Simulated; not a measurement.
The parent structure is ScCuO2 (space group P6_3/mmc, No. 194; a = 3.2029 Å, c = 11.2843 Å). Axes: x lies along a and z along c of the hexagonal cell.

Calculations: PBEsol, spin-orbit coupling left out.

It is then changed as follows: uniaxial strain ε_zz = −2.25 %, all other strain components held at zero, atoms relaxed at fixed cell.

Question: Estimate the effect on the stress.

Answer: The stress (xx, yy, zz, yz, xz, xy; compression positive) amounts to (2.71, 2.71, 9.28, 0.00, 0.00, 0.00) GPa.

Question: What does the calculation give for the largest internal atomic displacement after the change?

Answer: The largest internal atomic displacement is 0.012 Å.

Stability against distortions was not tested. No Hubbard U is applied. The final runs are not spin-polarised.
